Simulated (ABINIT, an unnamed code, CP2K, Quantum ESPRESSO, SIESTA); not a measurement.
# One structure in several programs: KAuF3 (Pm-3m, 5 atoms in the cell)

Self-consistent single point.

```
CELL_PARAMETERS angstrom
      4.48440     0.00000     0.00000
      0.00000     4.48440     0.00000
      0.00000     0.00000     4.48440
ATOMIC_POSITIONS crystal
  K  0.50000 0.50000 0.50000
  Au 0.00000 0.00000 0.00000
  F  0.50000 0.00000 0.00000
  F  0.00000 0.50000 0.00000
  F  0.00000 0.00000 0.50000
```

All programs got the same cell, k-point mesh and kind of occupations (in the unnamed code's words: kpoints.mp_grid.grid = 5 5 5; scf.occupations.method = fermi_dirac; scf.occupations.width = 0.0073 Ry); potentials, basis and cutoffs are each program's usual ones.

```csv
code,model,pressure (GPa),k-points,cutoff
ABINIT,"LDA (PW92), PAW (JTH v2.0 LDA PAW)",-7.17,10,26 Ha
unnamed code,"LDA (PW92), PAW files made with PBE",-7.09,10,30.9 Ry
Quantum ESPRESSO,"LDA (PZ), GBRV 1.5 ultrasoft (LDA) pseudopotentials",-7.41,10,40 Ry
CP2K,"LDA (Pade form), GPW, DZVP-MOLOPT-SR-GTH basis, GTH-PADE potentials (GTH_POTENTIALS)",-4.85,63,grid 550 Ry
SIESTA,"LDA PW92, numerical atomic orbitals DZP, PseudoDojo LDA standard norm-conserving potentials (rewritten from UPF to PSML)",-8.00,63,grid 400 Ry
```

The spread over the programs that give each value: pressure within 3.15 GPa.

The starting cell comes from a database of computed structures (which also holds hypothetical and non-ambient phases and stackings), without a prior relaxation at this level. On the unnamed code's run: Spin-orbit coupling is off. In the base run, with a pressure of about -7 GPa the cell is away from its equilibrium volume at this level.

Task: Why do the programs differ, and what cannot be compared?

Result: Differences of this kind can come from the potentials, where these differ, and from what each basis and cutoff leave unconverged. The valence holds different numbers of electrons (ABINIT 41, the unnamed code 49, Quantum ESPRESSO 41, CP2K 41, SIESTA 49). The zero of total energies and Fermi levels follows the potentials and each program's conventions, so they are not compared here. CP2K and SIESTA use small atom-centred bases, whose incompleteness enters pressures, forces and empty levels differently from a plane-wave cutoff. The unnamed code's pressure is given at a fixed set of plane waves, as the other plane-wave codes print theirs; with its correction for the finite basis it is -6.72 GPa (the shift of 0.38 GPa shows how far the cutoff is from converged). The unnamed code's smearing width was typed in Ry to four decimals, so it matches the others to a few per cent. The same LDA comes in different parametrisations, which differ slightly. The programs reduce the same mesh by symmetry to different extents, which changes the work and not the result. In the pressure, CP2K (by 2.31) lies more than 1 GPa from the median of the plane-wave programs.

Left out of this page: GPAW, Elk and FLEUR (not drawn, or without a comparable value).

Keys are those of the unnamed code.
